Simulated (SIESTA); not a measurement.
**A self-consistent single point of CaB6 (P1, 7 atoms in the cell) with SIESTA**

Computed with GGA PBE, numerical atomic orbitals DZP, PseudoDojo PBE standard norm-conserving potentials (rewritten from UPF to PSML) in SIESTA.

The input file:

```
# files in the folder: Ca.psml B.psml (PseudoDojo PBE standard)
SystemName  CaB6
SystemLabel CaB6

NumberOfAtoms                7
NumberOfSpecies              2
%block ChemicalSpeciesLabel
  1 20 Ca
  2 5 B
%endblock ChemicalSpeciesLabel
LatticeConstant              1.0 Ang
%block LatticeVectors
     4.145000000    0.000000000    0.000000000
     0.000000000    4.145000000    0.000000000
     0.000000000    0.000000000    4.145000000
%endblock LatticeVectors
AtomicCoordinatesFormat      Ang
%block AtomicCoordinatesAndAtomicSpecies
     2.085867625    2.090269615    2.078763095  1
     0.017085690    0.032484365    1.183621330  2
     0.036940240    0.027240940    2.948230730  2
     1.194236675   -0.015427690    0.013570730  2
     2.868617715   -0.011966615   -0.039505995  2
     0.008256840    1.180802730   -0.052483990  2
     0.006499360    2.914100800    0.085304100  2
%endblock AtomicCoordinatesAndAtomicSpecies

XC.functional                GGA
XC.authors                   PBE
PAO.BasisSize                DZP
PAO.EnergyShift              0.005 Ry
MeshCutoff                   400 Ry
%block kgrid.MonkhorstPack
    7   0   0  0.0
    0   7   0  0.0
    0   0   7  0.0
%endblock kgrid.MonkhorstPack
OccupationFunction           FD
ElectronicTemperature        0.05 eV

MaxSCFIterations             150
SCF.Mixer.Method             Pulay
SCF.Mixer.Weight             0.1
SCF.Mixer.History            6
SCF.DM.Tolerance             1.0E-04
Diag.ParallelOverK           true
WriteForces                  true
```

Output, abridged:

```
reinit: Reading from file input.fdf

reinit: System Name: CaB6
reinit: System Label: CaB6

coor:   Atomic-coordinates input format  =     Cartesian coordinates
coor:                                          (in Angstroms)

siesta: Atomic coordinates (Bohr) and species
siesta:      3.94172   3.95004   3.92829  1        1
siesta:      0.03229   0.06139   2.23672  2        2
siesta:      0.06981   0.05148   5.57135  2        3
siesta:      2.25678  -0.02915   0.02564  2        4
siesta:      5.42090  -0.02261  -0.07466  2        5
siesta:      0.01560   2.23139  -0.09918  2        6
siesta:      0.01228   5.50685   0.16120  2        7

siesta: System type = bulk

initatomlists: Number of atoms, orbitals, and projectors:      7    87    66

siesta: ******************** Simulation parameters ****************************
redata: Spin configuration                          = none
redata: Time-Reversal Symmetry                      = T
redata: Number of Atomic Species                    =        2
redata: Mesh Cutoff                                 =   400.0000 Ry
redata: Net charge of the system                    =     0.0000 |e|
redata: Min. number of SCF Iter                     =        0
redata: Max. number of SCF Iter                     =      150
redata: SCF convergence failure will abort job
redata: SCF mix quantity                            = Hamiltonian
redata: Mix DM or H after convergence               =   F
redata: Recompute H after scf cycle                 =   F
redata: Mix DM in first SCF step                    =   T
redata: No kicks to SCF
redata: DM Mixing Weight for Kicks                  =     0.5000
redata: Require Harris convergence for SCF          =   F
redata: Harris energy tolerance for SCF             =     0.000100 eV
redata: Require DM convergence for SCF              =   T
redata: DM tolerance for SCF                        =     0.000100
redata: Require EDM convergence for SCF             =   F
redata: EDM tolerance for SCF                       =     0.001000 eV
redata: Require H convergence for SCF               =   T
redata: Hamiltonian tolerance for SCF               =     0.001000 eV
redata: Require (free) Energy convergence for SCF   =   F
redata: (free) Energy tolerance for SCF             =     0.000100 eV
redata: Using DFT-D3 dispersion                     =   F
redata: Using Saved Data (generic)                  =   F
redata: Method of Calculation                       = Diagonalization
redata: Electronic Temperature                      =   580.2259 K
redata: Number of TDED substeps                     =        3
redata: Dynamics option                             = Single-point calculation
redata: Save all siesta data in one NC              =   F
redata: ***********************************************************************

%block SCF.Mixers
  Pulay
%endblock SCF.Mixers

%block SCF.Mixer.Pulay
  # Mixing method
  method pulay
  variant stable

  # Mixing options
  weight 0.1000
  weight.linear 0.1000
  history 6
%endblock SCF.Mixer.Pulay

DM_history_depth set to one: no extrapolation allowed by default for geometry relaxation
Size of DM history Fstack: 1
Total number of electrons:    28.000000
Total ionic charge:    28.000000

* ProcessorY, Blocksize:    1  64

* Orbital distribution balance (max,min):    87    87

 Kpoints in:          196 . Kpoints trimmed:          172

siesta: k-grid: Number of k-points = 172
siesta: k-points from Monkhorst-Pack grid
siesta: k-cutoff (effective) =    14.507 Ang
siesta: k-point supercell and displacements
siesta: k-grid:     7     0     0      0.000
siesta: k-grid:     0     7     0      0.000
siesta: k-grid:     0     0     7      0.000

diag: Algorithm                                     = D&C
diag: Parallel over k                               =   F
diag: Use parallel 2D distribution                  =   F
diag: Parallel block-size                           = 64
diag: Parallel distribution                         =     1 x     1
diag: Used triangular part                          = Lower
diag: Absolute tolerance                            =  0.100E-15
diag: Orthogonalization factor                      =  0.100E-05
diag: Memory factor                                 =  1.0000

superc: Internal auxiliary supercell:     5 x     5 x     5  =     125
superc: Number of atoms, orbitals, and projectors:    875  10875   8250

                        Single-point calculation

superc: Internal auxiliary supercell:     5 x     5 x     5  =     125
superc: Number of atoms, orbitals, and projectors:    875  10875   8250

outcell: Unit cell vectors (Ang):
        4.145000    0.000000    0.000000
        0.000000    4.145000    0.000000
        0.000000    0.000000    4.145000

outcell: Cell vector modules (Ang)   :    4.145000    4.145000    4.145000
outcell: Cell angles (23,13,12) (deg):     90.0000     90.0000     90.0000
outcell: Cell volume (Ang**3)        :     71.2153
new_DM -- step:     1
Initializing Density Matrix...

Attempting to read DM from file... Failed...
DM filled with atomic data:

InitMesh: MESH = 50 x 50 x 50 = 125000
InitMesh: Mesh cutoff (required, used) =   400.000   402.155 Ry

stepf: Fermi-Dirac step function

        iscf     Eharris(eV)        E_KS(eV)     FreeEng(eV)     dDmax    Ef(eV) dHmax(eV)
   scf:    1    -1493.285104    -1529.433297    -1529.433297  1.747100 -8.085139  7.188232
   scf:    2    -1531.960130    -1530.733040    -1530.733040  0.079360 -7.848367  5.957033
   scf:    3    -1534.186004    -1533.159663    -1533.159666  0.269315 -6.707042  0.625026
   scf:    4    -1533.091760    -1533.161339    -1533.161340  0.082194 -6.797250  1.028300
   scf:    5    -1533.182371    -1533.209203    -1533.209207  0.063676 -6.523401  0.452001
   scf:    6    -1533.231899    -1533.227853    -1533.227855  0.026984 -6.629294  0.087060
   scf:    7    -1533.227960    -1533.227907    -1533.227909  0.000316 -6.628645  0.083100
   scf:    8    -1533.229111    -1533.228684    -1533.228686  0.009012 -6.617226  0.006281
   scf:    9    -1533.228683    -1533.228684    -1533.228686  0.001242 -6.617698  0.003421
   scf:   10    -1533.228686    -1533.228685    -1533.228687  0.000378 -6.618408  0.002972
   scf:   11    -1533.228686    -1533.228686    -1533.228687  0.000111 -6.618598  0.001382
   scf:   12    -1533.228686    -1533.228686    -1533.228688  0.000094 -6.618746  0.000883

SCF Convergence by DM+H criterion
max |DM_out - DM_in|         :     0.0000936562
max |H_out - H_in|      (eV) :     0.0008831294
SCF cycle converged after 12 iterations

Using DM_out to compute the final energy and forces

siesta: E_KS(eV) =            -1533.2287

siesta: E_KS - E_eggbox =     -1533.2287

siesta: Atomic forces (eV/Ang):
     1    0.005631   -0.038809   -0.014531
     2   -0.867572   -0.060984    3.288490
     3   -0.886022   -1.310607   -3.102039
     4    2.165594   -0.186098   -0.443938
     5    0.856240   -0.173682    0.525485
     6   -0.664724    3.329742    1.465257
     7   -0.609403   -1.557933   -1.717460
   Tot   -0.000255    0.001629    0.001264
   Max    3.329742
   Res    1.528816    sqrt( Sum f_i^2 / 3N )
   Max    3.329742    constrained

Stress tensor Voigt[x,y,z,yz,xz,xy] (kbar):      -94.33     -117.01     -128.30      -42.94       11.36        2.17
(Free)E + p*V (eV/cell)    -1528.1964
Target enthalpy (eV/cell)    -1533.2287

siesta: Program's energy decomposition (eV):
siesta: Ebs     =      -535.511694
siesta: Eions   =      2595.654699
siesta: Ena     =       679.965481
siesta: Ekin    =       690.127889
siesta: Enl     =       103.368552
siesta: Eso     =         0.000000
siesta: Edftu   =         0.000000
siesta: DEna    =       -11.240908
siesta: DUscf   =         3.226097
siesta: DUext   =         0.000000
siesta: Ex      =      -366.254322
siesta: Ec      =       -36.766775
siesta: Exc     =      -403.021097
siesta: Eharris =     -1533.228686
siesta: Etot    =     -1533.228686
siesta: FreeEng =     -1533.228688

siesta: Atomic forces (eV/Ang):
siesta:      1    0.005631   -0.038809   -0.014531
siesta:      2   -0.867572   -0.060984    3.288490
siesta:      3   -0.886022   -1.310607   -3.102039
siesta:      4    2.165594   -0.186098   -0.443938
siesta:      5    0.856240   -0.173682    0.525485
siesta:      6   -0.664724    3.329742    1.465257
siesta:      7   -0.609403   -1.557933   -1.717460
siesta: ----------------------------------------
siesta:    Tot   -0.000255    0.001629    0.001264

siesta: Stress tensor (static) (eV/Ang**3):
siesta:    -0.058874    0.001357    0.007089
siesta:     0.001357   -0.073034   -0.026803
siesta:     0.007089   -0.026803   -0.080081

siesta: Cell volume =         71.215349 Ang**3

siesta: Pressure (static):
siesta:                Solid            Molecule  Units
siesta:           0.00076962          0.00083389  Ry/Bohr**3
siesta:           0.07066299          0.07656435  eV/Ang**3
siesta:         113.21459485        122.66960819  kBar
```

The run converged in 12 iterations.

The starting cell comes from a database of published, mostly measured structures (it also holds non-ambient and calculated ones), without a prior relaxation at this level. Its atoms were displaced at random from the sites of space group no. 221. Values carry the incompleteness of an atom-centred basis. With a pressure of about 11 GPa the cell is away from its equilibrium volume at this level. Forces in this geometry exceed 1 eV/Å.

Cost on one core of a shared machine: roughly 4 min.
